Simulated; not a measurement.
Starting geometry of a relaxation of a model of amorphous Si$_{40}$O$_{20}$, as a machine-learned potential (CHGNet) and a short ab initio anneal left it, thermal displacements included (the thermostat lags, so the frame can be far hotter than the set 300 K). It is a model cell: composition and starting density were chosen by hand, and all elements were melted together. Formal charges leave 120 electrons over.

```xyz
60
Lattice="10.3053 0.0000 0.0000 0.0000 10.3053 0.0000 0.0000 0.0000 10.3053" Properties=species:S:1:pos:R:3 pbc="T T T"
Si     8.9629     8.6145     8.0504
Si     1.7091     2.0182     5.4092
Si     0.0704     9.5314     3.3553
Si     1.2174    10.0574     6.3282
Si     7.4815     7.9169     4.8882
Si     8.6423     6.4720     7.0979
Si     2.8258     4.2269     2.3497
Si     3.9309     6.9892     3.3584
Si     8.3862     9.5510     1.6943
Si     5.4013     4.0931     7.3173
Si     2.2806     0.6724     3.7885
Si     7.3674     0.9334    10.2027
Si     1.1969     6.9637     4.4988
Si     6.8140     8.4362     9.6747
Si     8.2559     5.7157     4.7094
Si     5.0962     4.3944     9.6479
Si     0.7102     9.9358     8.5649
Si     5.9092     5.9245     5.3637
Si     8.0743     3.3558     4.5120
Si     2.5194     7.3587     1.1229
Si     0.5298     6.1910     2.2440
Si    10.1401     3.7862     2.0126
Si     3.3572     5.2314     0.2964
Si     4.1311     2.0566     6.8470
Si     3.3300     2.0116     1.9265
Si     4.8981     8.2208     6.1173
Si     9.5116     6.8418     0.5209
Si     2.4788     8.3325     7.8264
Si     0.0261     3.7402     9.0910
Si     4.7042     9.8516     4.2928
Si     7.8675     0.1766     7.0429
Si     9.7270     0.6011     5.4656
Si     5.9643     2.7331     1.4635
Si     7.9079     4.0893     7.3093
Si     5.5887     4.9419     3.1516
Si     2.0366     1.5506     9.2697
Si     0.1163     5.2519     5.5617
Si     6.6885     5.8060     0.4202
Si     5.9911     0.9398     5.3197
Si     0.9873     6.0391     9.1489
O      8.0821     0.6990     8.6771
O      3.4839     1.2886     8.2561
O      8.4556     8.2655     0.5638
O      4.1650     8.2892     7.6637
O     10.1566     3.2586     0.3981
O      6.6909     2.4158     4.5633
O      0.0756     8.0976     4.3148
O      8.2393     5.8943     0.0408
O      8.8176     3.3272     8.5866
O      6.3240     9.9154    10.1313
O      1.8400     8.5361     6.2916
O      6.5653     5.8175     2.1202
O      9.0555     3.1443     3.1944
O      2.6971     7.1103     4.6131
O      5.0411     1.3416     1.9744
O      1.2472     2.7305     8.4474
O      2.9149     1.9226     0.3768
O      2.1992     6.6824     8.1083
O      5.8440     7.1883    10.1475
O      8.5847     3.2638     6.0827
```

Computed with PBE, scalar-relativistic without spin-orbit coupling (plane waves to 420 eV, PAW). Sampling: the zone centre alone; Fermi-Dirac width 0.02 eV; no spin polarisation. The cell may change its shape at fixed volume.

Bonds are counted up to Si-Si 2.60 Å, Si-O 2.06 Å, O-O 1.58 Å. Two cations that share two anions don't count as bonded, nor two that share one unless they lie closer than Si-Si 2.38 Å.

**Question.** What does the relaxation do?

**Answer.** The energy falls by 269 meV/atom in 46 steps, and the largest force component goes from 5.74 to 0.021 eV/Å. The calculation finished and met its thresholds. Stress components of up to 1.6 GPa stay. Mean coordination at one set of cut-offs (Si counts both Si and O neighbours): Si 2.88 to 3.83, O 2.05 to 2.05. A later run seeded with moments lost them.

**Question.** Which 12 atoms move most, and how (Å, apart from the cell's own change and a common shift)?

**Answer.** 
```tsv
atom	dx	dy	dz
Si1	-1.59	-0.40	-0.83
Si9	1.24	0.25	-1.07
Si33	0.01	-0.43	-1.37
Si35	-1.07	0.72	0.22
Si5	-0.36	-0.83	0.09
Si18	-0.83	-0.05	0.33
Si8	-0.12	0.79	-0.33
O54	-0.14	0.72	-0.39
O52	-0.67	-0.38	0.15
O47	-0.10	0.47	-0.50
O55	0.11	0.37	-0.53
Si37	0.24	0.52	0.31
```
